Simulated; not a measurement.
# Zr vacancy + N vacancy in rock-salt ZrN

Calculation: PBE, PAW (plane waves to 420 eV). Cell and caveats: 64-site cell; 4×4×4 shifted k-points; start: the Zr site; N 2.30 Å away; energies good to tenths of an eV; the relaxation kept the symmetry of the starting site; relaxed from one start, so a lower configuration may exist.

Neighbours after relaxation, in Å: of the emptied site: N 2.34, N 2.34, N 2.34, N 2.34, N 2.38; of the emptied site: Zr 2.27, Zr 2.38, Zr 2.38, Zr 2.38, Zr 2.38.

Formation energies E_f are those of the neutral cell. Chemical conditions: N-rich (Δμ(N) = 0.00 eV, Δμ(Zr) = -3.46 eV; only phases computed here count, gases as isolated molecules at 0 K); Zr-rich (Δμ(N) = -3.46 eV, Δμ(Zr) = 0.00 eV; only phases computed here count, gases as isolated molecules at 0 K). Reference phases: N: N2 molecule in a box, Zr: hcp Zr.

```json
[
 {"charge": "0", "moment (μB)": "not spin-polarised", "point group": "C4v", "largest move off a lattice site (Å)": "0.10", "E_f, N-rich (eV)": "2.57", "E_f, Zr-rich (eV)": "2.57"}
]
```

Point groups are those of the whole cell at tolerances of 0.03 and 0.1 Å ("near" where only the looser one holds); none is given for unsettled states.

All states together cost roughly 19 core-minutes.
